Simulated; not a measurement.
The reference is a 16-atom supercell of Si in the diamond structure (space group Fd-3m, No. 227; a = 5.444 Å) at its relaxed geometry.

Computed with r2SCAN, scalar-relativistic without spin-orbit coupling.

For the base:

Pressure: 0.0 GPa

Modification: one H atom is added in an open site, starting 2.22 Å from the nearest host atom, atoms relaxed at fixed cell, starting from a slightly rattled geometry.

**Question.** What happens to the final site of the added atom, largest displacement of a host atom from its site in the perfect cell and pressure?

**Answer.** The final site of the added atom amounts to 1 Si at 1.74 Å; the largest displacement of a host atom from its site in the perfect cell is 0.03 Å; the pressure goes from zero to 0.4 GPa.

Other magnetic orders, which the real material may have, were not ruled out. In so small a cell the defect repeats every few ångströms: this is an ordered compound, not a dilute defect. A case with no gap was solved on a k-mesh chosen for an insulator, which is coarse for it. Seeded moments were not kept for H interstitial (started 2.22 Å from the nearest host atom). The defect cell is spin-polarised and ends with 0.0 μB.
